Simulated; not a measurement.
# Zn under a change: biaxial strain −2.00 %, plane normal [001], relaxed out of plane

The parent structure is Zn in the hcp (Mg type) structure (space group P6_3/mmc, No. 194; a = 2.6129 Å, c = 4.7815 Å; relaxed with 0.1 eV smearing). Axes: x lies along a and z along c of the hexagonal cell.

The change: compressive biaxial strain of 2.00 % in the plane normal to [001], as in epitaxy on a mismatched substrate; the out-of-plane cell vector and the atoms relax.

All numbers come from PBEsol (PAW; 420 eV plane waves; without spin-orbit coupling). Γ-centred 25×25×12 mesh, Fermi–Dirac width 0.1 eV, for the changed cell; 25×25×13 and the same width for the parent. The cell shape of Zn is sensitive to mesh and smearing: with 20×20×10 and 0.05 eV the unstrained cell relaxes to a = 2.636 Å, c = 4.657 Å. That difference in c is nearly as large as the strain's effect, so the out-of-plane strain and the volume shift are rough.

```json
[
 {"quantity": "volume per atom", "base": "14.14 Å³", "changed": "13.99 Å³", "shift": "-0.15 Å³"},
 {"quantity": "space group", "base": "P6_3/mmc (No. 194)", "changed": "P6_3/mmc (No. 194)", "shift": "–"},
 {"quantity": "shortest interatomic distance", "base": "2.613 Å", "changed": "2.561 Å", "shift": "-0.052 Å"},
 {"quantity": "pressure (mean of the normal stresses, compression positive)", "base": "0.0 GPa", "changed": "2.6 GPa", "shift": "+2.6 GPa"},
 {"quantity": "band gap", "base": "zero", "changed": "zero", "shift": "–"},
 {"quantity": "out-of-plane strain", "base": "–", "changed": "+3.02 %", "shift": "–"},
 {"quantity": "mean in-plane stress (compression positive)", "base": "–", "changed": "+3.8 GPa", "shift": "–"}
]
```

Final structure (turned so that z lies along the plane normal):

```yaml
crystal:
  lattice:
    - [2.56067, 0.00000, 0.00000]
    - [1.28033, 2.21760, 0.00000]
    - [0.00000, 0.00000, 4.92581]
  atoms:
    - { symbol: Zn, position: [0.66667, 0.66667, 0.75000] }
    - { symbol: Zn, position: [0.33333, 0.33333, 0.25000] }
```

Whether these cells are dynamically stable was not tested.
